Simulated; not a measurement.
```
CELL_PARAMETERS angstrom
      3.66094     0.00000     0.00000
      0.00000     3.84663     0.00000
      0.00000     0.00000     6.38004
ATOMIC_POSITIONS crystal
  Ta 0.50000 0.00000 0.50000
  Ta 0.00000 0.00000 0.00000
  O  0.50000 0.50000 0.50000
  O  0.00000 0.00000 0.67901
  O  0.00000 0.00000 0.32099
  O  0.00000 0.50000 0.00000
  O  0.50000 0.00000 0.00000
```

A single point on Ta2O5 with a change (pressure 3 GPa), its geometry relaxed with PBEsol.

Computed with PBEsol, noncollinear with spin-orbit coupling. k-mesh 9×9×5 (Γ-centred); smearing 0.05 eV (Fermi–Dirac).

Q: Predict the band gap, gap character and smallest direct gap.

A: 
```json
{
 "band_gap": "0.24 eV",
 "gap_character": "indirect, R → X",
 "smallest_direct_gap": "0.54 eV"
}
```

Single points use the geometry relaxed with PBEsol. Load acts through the strain it causes; cell and atoms are relaxed under it. Whether these cells are dynamically stable was not tested. The cell was made from Ta2O5 (space group Pmmm, No. 47; a cell from a computed database, its experimental status unchecked) by this change: pressure 3 GPa. A zero or small gap of Ta2O5 under pressure 3 GPa can be the functional's error rather than a property of the material.
